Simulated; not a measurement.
## PbI2 (R-3m, No. 166, 6 atoms in the cell; start mp-569595)

Level of theory: PBEsol (PAW).

Settings: plane-wave cutoff 500 eV, 10×10×10 k mesh, gaussian smearing 0.02 eV, scalar-relativistic PAW data made under PBE.

Cell (relaxed at this level):

```
CELL_PARAMETERS angstrom
      2.27026     1.31074    14.23082
     -2.27026     1.31074    14.23082
      0.00000    -2.62147    14.23082
ATOMIC_POSITIONS crystal
  Pb 0.58291 0.58291 0.58291
  Pb 0.41709 0.41709 0.41709
  I  0.12739 0.12739 0.12739
  I  0.87261 0.87261 0.87261
  I  0.29320 0.29320 0.29320
  I  0.70680 0.70680 0.70680
```

* **band gap**: 2.17 eV (on the SCF k mesh)

Note: the relaxation could not lower the start's symmetry, so the cell can be a saddle point above a distorted one.

Spin–orbit coupling is not included; with these elements it can move the gap by several tenths of an eV or more.

Computed values are for the static lattice.

A start named mp-… is a Materials Project structure, which need not be a measured phase.
